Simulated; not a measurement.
Rock-salt VN (cubic form, which distorts at low temperature) was calculated with r²SCAN (plane waves, PAW).

Settings: plane-wave cutoff 600 eV, 16×16×16 k mesh, Fermi–Dirac smearing 0.1 eV, finite displacements, no spin polarisation, scalar-relativistic PAW data made under PBE.

Computed at the level's own relaxed cell.

Harmonic phonon frequencies (cm⁻¹; i marks an imaginary mode):

```csv
q point,frequencies
Γ,0 0 0 382 382 382
X,247i 81i 81i 500 500 543
L,___
```

Problem. Some entries are withheld; supply them.

Solution. 
- L, frequencies: 105 105 220 544 544 630

Imaginary modes appear, so the structure is dynamically unstable at this level.

Note: symmetry holds this phase in the static calculation, where it need not be a minimum; the run finds an imaginary mode (247i cm⁻¹), so the cell is a saddle point at this level.
